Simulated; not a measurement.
A bare Re wire along [11-20], 7 atoms a period, off equilibrium:

```
CELL_PARAMETERS angstrom
     16.00000     0.00000     0.00000
      0.00000    15.50000     0.00000
      0.00000     0.00000     2.77000
ATOMIC_POSITIONS crystal
  Re 0.35007 0.50000 0.50000
  Re 0.45002 0.35548 0.50000
  Re 0.45002 0.64452 0.50000
  Re 0.50000 0.50000 0.00000
  Re 0.59995 0.35548 0.00000
  Re 0.59995 0.64452 0.00000
  Re 0.64993 0.50000 0.50000
```

These are PBE (plane waves to 420 eV, PAW) values and carry that method's errors. Mesh 1×1×22. No spin polarisation, so a magnetic state wasn't tested. Isolated but for its images some 11 Å away. An idealised model, cut from the bulk lattice. Values not marked SOC lack spin–orbit coupling. Fermi–Dirac width 0.05 eV.

Task: What forces act on the atoms (eV/Å, in the order given)?

Result: 
```tsv
atom	Fx	Fy	Fz
Re1	2.593	0.000	0.000
Re2	0.527	2.124	0.000
Re3	0.527	-2.124	0.000
Re4	0.567	0.000	0.000
Re5	-1.263	2.456	0.000
Re6	-1.263	-2.456	0.000
Re7	-1.688	0.000	0.000
```
